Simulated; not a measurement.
K2PtH6 (space group Fm-3m, No. 225; a cell from a computed database, its experimental status unchecked)

```cif
data_H24K8Pt4
_chemical_formula_sum 'K8 H24 Pt4'
_space_group_name_H-M_alt 'Fm-3m'
_space_group_IT_number 225
_space_group_name_Hall '-F 4 2 3'
_cell_length_a 8.11428
_cell_length_b 8.11428
_cell_length_c 8.11428
_cell_angle_alpha 90.000
_cell_angle_beta 90.000
_cell_angle_gamma 90.000
loop_
_atom_site_label
_atom_site_type_symbol
_atom_site_symmetry_multiplicity
_atom_site_Wyckoff_symbol
_atom_site_fract_x
_atom_site_fract_y
_atom_site_fract_z
_atom_site_occupancy
K1 K 8 c 0.25000 0.25000 0.25000 1
H1 H 24 e 0.00000 0.00000 0.20213 1
Pt1 Pt 4 a 0.00000 0.00000 0.00000 1
```
(The calculation used a cell of 9 atoms; values per cell refer to that cell.)

The values are results of r2SCAN (PAW; 500 eV plane waves; spin-orbit coupling left out), earlier PAW set, not measurements. Γ-centred 7×7×7 mesh, Fermi–Dirac width 0.05 eV.

* **Volume per atom**: 14.84 Å³
* **Density**: 3.47 g/cm³
* **Band gap**: 4.36 eV, indirect, from a point on the Γ–K line to X (the valence band at L lies only 0.004 eV lower)
* **Electron mass**: 0.50 mₑ along k, 0.59 mₑ across
* **Lowest conduction-band minima above the VBM**: X along ⟨100⟩ 4.36 eV
* **Total energy**: -1747.027 eV/atom (σ→0; compares only within this code and set-up)

With Pt present, leaving out spin-orbit coupling can change the band edges. Masses are band curvatures over ±0.01 Å⁻¹ around the edge. Along k means along the line from Γ to the band edge. Stability against distortions was not tested.
